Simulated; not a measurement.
**Defect calculation: H interstitial in an ordered model of ordered Si6Ge2 alloy**

These are PBE, PAW (plane waves to 420 eV) values and carry that method's errors. A 2×2×2 supercell of 64 sites was used; the energies come from a 2×2×2 shifted sampling of its zone. Site at the start: void with 4Si nearest, no. 1. Energies of charged states are corrected for periodic images (point charge plus alignment at distant sites). Dielectric constants: PBE linear response of the host. Host gap at this level: 0.38 eV. These values are not converged in cell size to better than tenths of an eV. The semilocal functional narrows the gap, so deep levels can fall outside it. Spin–orbit coupling is left out. Each charge was relaxed from one start only.

The name describes the start; the neighbours show where the added atom ended.

```json
[
 {"charge": "+2†", "moment (μB)": "quenched", "largest move off a lattice site (Å)": "0.47", "neighbours of the added atom at the end (Å)": "Si 1.57, Ge 1.68", "image correction with alignment (eV)": "0.40"},
 {"charge": "+1", "moment (μB)": "not spin-polarised", "largest move off a lattice site (Å)": "0.47", "neighbours of the added atom at the end (Å)": "Si 1.57, Ge 1.69", "image correction with alignment (eV)": "0.14"},
 {"charge": "0†", "moment (μB)": "1.0", "largest move off a lattice site (Å)": "0.26", "neighbours of the added atom at the end (Å)": "Si 1.63, Si 2.57, Ge 2.59, Ge 2.60, Si 2.65, Si 2.65, Si 2.65", "image correction with alignment (eV)": "0.00"},
 {"charge": "−1†", "moment (μB)": "not spin-polarised", "largest move off a lattice site (Å)": "0.52", "neighbours of the added atom at the end (Å)": "Si 1.65, Ge 1.68", "image correction with alignment (eV)": "0.07"}
]
```

† Not settled in this cell, so no level is given: charge +2: a level filled in part, carriers not clearly localised, level within 0.1 eV of a band edge or past it; charge 0: carriers not clearly localised, level within 0.1 eV of a band edge or past it; charge −1: level within 0.1 eV of a band edge or past it.

Starting moments that weren't kept: charge +2 began with 1 μB and ended with 0.0.

No other site was tried, so these can be local minima and not the ground-state sites. In silicon, for one, negative hydrogen prefers the open tetrahedral void to the middle of a bond, and neutral hydrogen prefers the middle of a bond.

Flagged in the runs: a host whose relaxation on this sampling wasn't shown to rest, a strain field that reaches the edge of the cell.
